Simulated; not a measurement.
# (In,Cd)(P,S): CdInPS

A 32-atom cell of (In,Cd)(P,S) started in the zinc blende structure, site fractions In 0.500, Cd 0.500, P 0.500, S 0.500, short-range order -0.08 among the nearest mixed sites of the first mixed sublattice (0 is random, a negative value favours unlike neighbours), space group P1 at the end.

The mixing enthalpy is taken against the end members in the zinc blende type (which need not be the stable form of CdS), relaxed in the same cell and mesh.

Method: PBE (plane waves to 420 eV, PAW). No spin–orbit coupling; PBE gaps are too small against experiment. Its k-point mesh 3×3×3, Fermi–Dirac width 0.01 eV.

| Quantity | Value |
|---|---|
| volume per atom | 26.64 Å³ |
| In–S bonds (within 1.22 times the sum of covalent radii) | 2.585 Å on average, from 2.523 to 2.659 (17) |
| Cd–P bonds (within 1.22 times the sum of covalent radii) | 2.519 Å on average, from 2.471 to 2.577 (17) |
| In–P bonds (within 1.22 times the sum of covalent radii) | 2.548 Å on average, from 2.504 to 2.639 (15) |
| Cd–S bonds (within 1.22 times the sum of covalent radii) | 2.717 Å on average, from 2.629 to 2.883 (15) |
| mixing enthalpy per site of the first mixed sublattice | 160 meV |
| departure of the mean lattice parameter from Vegard's line | +0.5 % |
| PBE gap over the mesh and listed points off it | closed or nearly so |

```xyz
32
Lattice="-5.9815 5.9550 5.9913 5.9829 -5.9539 5.9914 5.9737 5.9461 -5.9901" Properties=species:S:1:pos:R:3 pbc="T T T"
In     5.8815     2.9628    -3.0005
Cd     6.1042     0.0376    -0.1438
In     6.1009    -2.9667     3.1146
In     2.9000     5.9388    -3.0261
In     0.0379    -0.0562     0.0230
Cd     3.0978     3.0476    -0.0562
In     2.9687    -0.0128     2.9631
In     5.9840     2.9963     2.8554
Cd     2.9838    -2.9977     6.1338
Cd    -0.0335     5.9111    -0.0189
Cd    -0.0751     3.1707     2.9858
Cd     2.9737     5.7421     3.0872
Cd    -0.0490    -0.0434     6.0664
Cd     2.9785     3.0893     5.9934
In    -2.8643     5.9401     2.9882
In    -3.0773     2.9712     5.9593
S      1.5154    -1.4686     4.4232
P      7.4393     1.4434     1.4944
P      1.5164     4.4998    -1.4532
S     -1.5651     1.4950     4.5379
S      1.5121     1.4382     1.5007
P      4.4705     4.4747     1.5107
S      4.4418     1.4705     4.3895
P     -4.4846     4.4780     4.4602
P     -1.5318     4.5149     1.4186
S      1.5087     7.4968     1.5259
P      1.4600     4.3707     4.5239
S      4.5794    -4.4651     4.5198
S      1.4907     1.4937     7.5425
P      4.5019     4.5069    -4.4723
P      4.4920     1.4832    -1.4882
S      4.4422    -1.5958     1.5532
```
